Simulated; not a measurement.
Cell and atoms of liquid or glassy (it is in mid-quench) Ga$_{24}$O$_{38}$Si: The frame is taken from the quench, at a set temperature of 1740 K (mean kinetic temperature of the ramp that ends there 1782 K), run with the CHGNet potential and a short-range wall. O atoms were pushed apart under 1.9 Å during the dynamics, to hinder bonds among them. The volume is set by the preparation, not predicted. It is a model cell: composition and starting density were chosen by hand, and all elements were melted together. The stretch lasted under a few ps.

```yaml
crystal:
  lattice:
    - [9.24576, 0.00000, 0.00000]
    - [0.00000, 9.24576, 0.00000]
    - [0.00000, 0.00000, 9.24576]
  atoms:
    - { symbol: Ga, position: [0.18707, 0.07601, 0.01151] }
    - { symbol: Ga, position: [0.20404, 0.85452, 0.76263] }
    - { symbol: Ga, position: [0.86846, 0.09029, 0.22174] }
    - { symbol: Ga, position: [0.44794, 0.01812, 0.59528] }
    - { symbol: Ga, position: [0.15982, 0.48326, 0.38158] }
    - { symbol: Ga, position: [0.75181, 0.44065, 0.36464] }
    - { symbol: Ga, position: [0.43520, 0.68173, 0.85126] }
    - { symbol: Ga, position: [0.08977, 0.83853, 0.43354] }
    - { symbol: Ga, position: [0.91886, 0.87296, 0.00898] }
    - { symbol: Ga, position: [0.99974, 0.35630, 0.60149] }
    - { symbol: Ga, position: [0.71719, 0.85156, 0.41139] }
    - { symbol: Ga, position: [0.24776, 0.12574, 0.34804] }
    - { symbol: Ga, position: [0.58556, 0.87089, 0.10274] }
    - { symbol: Ga, position: [0.42685, 0.36606, 0.50477] }
    - { symbol: Ga, position: [0.70623, 0.95750, 0.77619] }
    - { symbol: Ga, position: [0.22037, 0.71763, 0.11504] }
    - { symbol: Ga, position: [0.89730, 0.69363, 0.68693] }
    - { symbol: Ga, position: [0.51561, 0.15459, 0.21260] }
    - { symbol: Ga, position: [0.69241, 0.45751, 0.71756] }
    - { symbol: Ga, position: [0.82827, 0.24563, 0.89332] }
    - { symbol: Ga, position: [0.06972, 0.51649, 0.89256] }
    - { symbol: Ga, position: [0.82475, 0.50387, 0.07402] }
    - { symbol: Ga, position: [0.49702, 0.60514, 0.24397] }
    - { symbol: Ga, position: [0.51151, 0.27826, 0.87361] }
    - { symbol: O, position: [0.19330, 0.20134, 0.15448] }
    - { symbol: O, position: [0.06270, 0.80918, 0.63774] }
    - { symbol: O, position: [0.26648, 0.96575, 0.46413] }
    - { symbol: O, position: [0.22537, 0.31704, 0.50186] }
    - { symbol: O, position: [0.44678, 0.00362, 0.08221] }
    - { symbol: O, position: [0.74014, 0.41356, 0.91172] }
    - { symbol: O, position: [0.15449, 0.69044, 0.32618] }
    - { symbol: O, position: [0.99757, 0.34858, 0.98352] }
    - { symbol: O, position: [0.39337, 0.47846, 0.34138] }
    - { symbol: O, position: [0.13614, 0.87587, 0.08249] }
    - { symbol: O, position: [0.77420, 0.87788, 0.12783] }
    - { symbol: O, position: [0.96599, 0.46389, 0.42089] }
    - { symbol: O, position: [0.42753, 0.65393, 0.05889] }
    - { symbol: O, position: [0.43188, 0.30218, 0.07331] }
    - { symbol: O, position: [0.45146, 0.21972, 0.66364] }
    - { symbol: O, position: [0.43382, 0.17593, 0.39165] }
    - { symbol: O, position: [0.65809, 0.15085, 0.87548] }
    - { symbol: O, position: [0.50246, 0.44362, 0.77784] }
    - { symbol: O, position: [0.89961, 0.86756, 0.81194] }
    - { symbol: O, position: [0.77215, 0.31160, 0.20063] }
    - { symbol: O, position: [0.22369, 0.67537, 0.87960] }
    - { symbol: O, position: [0.94188, 0.65258, 0.00413] }
    - { symbol: O, position: [0.68494, 0.06741, 0.33610] }
    - { symbol: O, position: [0.94730, 0.07241, 0.04451] }
    - { symbol: O, position: [0.20780, 0.50721, 0.15211] }
    - { symbol: O, position: [0.54991, 0.79140, 0.29979] }
    - { symbol: O, position: [0.00695, 0.52037, 0.69331] }
    - { symbol: O, position: [0.22876, 0.04472, 0.83109] }
    - { symbol: O, position: [0.61468, 0.78450, 0.90308] }
    - { symbol: O, position: [0.83789, 0.28087, 0.67961] }
    - { symbol: O, position: [0.88614, 0.76076, 0.45849] }
    - { symbol: O, position: [0.71012, 0.65484, 0.68091] }
    - { symbol: O, position: [0.01544, 0.05429, 0.34145] }
    - { symbol: O, position: [0.37661, 0.82377, 0.67555] }
    - { symbol: O, position: [0.68078, 0.54860, 0.21363] }
    - { symbol: O, position: [0.64039, 0.39694, 0.50951] }
    - { symbol: O, position: [0.66359, 0.95322, 0.59195] }
    - { symbol: O, position: [0.23917, 0.38350, 0.89702] }
    - { symbol: Si, position: [0.27586, 0.36101, 0.06210] }
```

Computed with PBE, scalar-relativistic without spin-orbit coupling (plane waves to 420 eV, PAW). Sampling: the zone centre alone; Fermi-Dirac width 0.1 eV; no spin polarisation.

Problem. What static pressure (without the ions' kinetic part) does the frame have on this sampling and cutoff?

Solution. 2.62 GPa

Problem. Give the DFT forces beside those of the CHGNet potential, and the mean absolute difference of the components.

Solution. 
```csv
atom,Fx,Fy,Fz,Fx CHGNet,Fy CHGNet,Fz CHGNet
Ga1,-1.75,-2.76,-0.06,-1.68,-2.85,-0.18
Ga2,-0.73,0.66,0.37,-0.75,0.70,0.37
Ga3,-2.44,1.56,1.64,-2.44,1.37,1.32
Ga4,-0.72,-0.16,-0.33,-0.82,-0.15,-0.02
Ga5,1.09,1.80,-2.54,1.39,1.52,-2.35
Ga6,2.26,-1.36,-1.39,2.15,-1.18,-1.51
Ga7,1.39,0.02,-0.60,1.32,-0.08,-0.58
Ga8,-1.30,1.97,1.23,-1.11,1.82,0.97
Ga9,2.38,-1.62,-0.83,2.22,-1.37,-0.73
Ga10,0.22,-1.50,-2.21,0.06,-1.38,-1.96
Ga11,-0.33,1.29,-0.29,-0.26,1.26,-0.24
Ga12,-3.72,-0.61,0.87,-3.29,-0.02,0.65
Ga13,-0.77,-1.86,-1.01,-0.81,-1.79,-0.95
Ga14,2.25,-2.07,1.37,2.00,-1.77,1.21
Ga15,0.48,-2.09,2.38,0.46,-1.88,2.33
Ga16,1.65,-4.01,0.60,1.62,-3.39,0.56
Ga17,1.00,2.26,-1.84,0.81,1.70,-1.75
Ga18,2.31,-1.26,-0.09,1.97,-1.17,-0.14
Ga19,0.18,1.04,-2.06,0.30,0.41,-1.83
Ga20,4.67,-0.91,0.82,4.38,-0.62,0.54
Ga21,1.13,-0.26,-0.04,0.97,-0.11,-0.37
Ga22,-0.20,-1.58,0.02,-0.19,-1.59,0.13
Ga23,0.10,1.30,-0.66,0.04,1.04,-0.66
Ga24,-2.13,-0.37,-0.95,-1.76,-0.37,-0.92
O25,1.50,2.65,1.06,1.92,2.95,1.15
O26,1.37,-0.36,-1.26,1.29,-0.09,-1.26
O27,0.24,0.26,-0.04,0.08,0.12,0.05
O28,-3.01,1.14,-0.42,-2.99,1.13,-0.80
O29,-0.41,2.09,1.05,-0.35,2.09,1.19
O30,-1.76,2.37,0.77,-1.84,2.20,0.52
O31,1.08,-0.74,-0.50,1.06,-0.54,-0.36
O32,-2.07,0.37,-0.10,-1.99,0.49,-0.11
O33,-1.05,-0.47,1.70,-1.03,-0.51,1.74
O34,-1.78,3.39,-0.81,-1.54,2.85,-0.76
O35,0.00,0.34,2.47,0.02,0.38,2.25
O36,-1.12,-1.57,0.36,-0.87,-1.71,0.29
O37,-0.74,0.85,1.62,-0.55,0.94,1.03
O38,4.94,-1.22,-0.07,4.78,-1.21,0.15
O39,-0.03,-2.19,0.42,-0.01,-2.23,0.13
O40,0.53,0.78,-0.81,0.23,0.54,-1.15
O41,0.40,-3.46,0.06,0.37,-3.51,0.14
O42,-1.14,3.65,-0.48,-1.16,3.43,-0.08
O43,-2.29,1.71,0.30,-2.09,1.55,0.38
O44,1.03,-1.26,0.18,1.08,-1.30,0.37
O45,-0.25,0.53,-0.23,-0.10,0.58,-0.26
O46,0.47,-0.92,-0.01,0.27,-1.10,0.14
O47,0.74,-0.63,-1.79,0.76,-0.78,-1.89
O48,0.50,1.29,-2.87,0.41,1.21,-2.61
O49,-0.35,-2.56,-0.38,-0.56,-2.70,-0.54
O50,0.10,0.41,0.60,0.34,0.48,0.76
O51,1.05,2.07,2.68,0.93,2.21,2.80
O52,-0.10,-0.49,-0.94,0.02,-0.51,-0.88
O53,-0.93,1.82,-0.07,-0.93,1.77,-0.30
O54,0.26,-0.81,0.82,-0.11,-0.66,0.98
O55,-1.06,0.38,-0.71,-1.22,0.62,-0.72
O56,-0.33,-1.66,-0.29,-0.36,-1.36,-0.08
O57,2.24,-0.87,1.64,2.49,-1.07,1.86
O58,2.04,-0.16,0.68,2.32,-0.16,0.72
O59,1.17,1.25,-0.24,1.17,1.29,-0.30
O60,-1.40,0.37,1.54,-1.37,0.33,1.37
O61,-2.20,0.47,-1.23,-2.11,0.57,-0.95
O62,0.77,-0.22,-0.80,0.70,-0.19,-0.89
Si63,-5.43,1.92,1.68,-5.62,1.83,2.03
```
(forces in eV/Å)
Mean absolute difference 0.152 eV/Å against an r.m.s. DFT component of 1.54 eV/Å.
